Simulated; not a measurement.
**PbF2: response to strain**

The parent structure is PbF2 in the fluorite structure (space group Fm-3m, No. 225; a = 5.899 Å). Axes: x, y, z lie along the cube axes.

Strains are applied to the cell and any free atomic positions relax.

All numbers come from PBEsol (PAW; 420 eV plane waves; no SOC).

Notes on the quantities. energy relative to the base: free energy F.

| uniaxial strain ε_zz (%) | energy relative to the base (meV/atom) |
|---|---|
| -3 | 5.6 |
| -2.5 | 3.8 |
| -2 | 2.4 |
| -1.5 | 1.4 |
| -1 | 0.6 |
| -0.5 | ? |
| 0 | 0.0 |

Task: Fit ΔE = Aε² + Bε³ (ε in %) to the rows shown and predict the withheld row.

Result: Least squares on the printed values gives A = 0.578 and B = -0.014 meV/atom (largest residual 0.1 meV/atom); this predicts 0.1 meV/atom, and the run gives 0.1 meV/atom, in agreement.

Whether these cells are dynamically stable was not tested.
